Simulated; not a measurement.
Consider a 12-atom supercell of Ag2S in the anti-fluorite structure (space group Fm-3m, No. 225) at its relaxed geometry. This is an idealised structure, not the monoclinic phase that Ag2S takes at room temperature.

```xyz
12
Lattice="-6.1913 0.0000 0.0000 0.0000 0.0000 6.1913 0.0000 6.1913 0.0000" Properties=species:S:1:pos:R:3 pbc="T T T"
S      0.0000     0.0000     0.0000
S     -3.0956     3.0956     0.0000
S     -3.0956     0.0000     3.0956
S      0.0000     3.0956     3.0956
Ag    -4.6435     1.5478     1.5478
Ag    -1.5478     4.6435     1.5478
Ag    -1.5478     1.5478     4.6435
Ag    -4.6435     4.6435     4.6435
Ag    -1.5478     4.6435     4.6435
Ag    -4.6435     1.5478     4.6435
Ag    -4.6435     4.6435     1.5478
Ag    -1.5478     1.5478     1.5478
```

Computed with Kohn–Sham DFT with the r2SCAN functional, run with PAW and 500 eV plane waves, no SOC and no spin polarisation.

Base values:

| Quantity | Value |
|---|---|
| Pressure | 0.0 GPa |

One thing is altered: one S atom is replaced by Ag, atoms relaxed at fixed cell, starting from a slightly rattled geometry.

Tabulated Pauling electronegativity and covalent radius: S 2.58, 1.05 Å; Ag 1.93, 1.45 Å.

Q: What does the calculation give for the pressure after the change?

A: The pressure goes from zero to 0.8 GPa.

The supercell is small and neutral, with no finite-size correction: defects see their images.
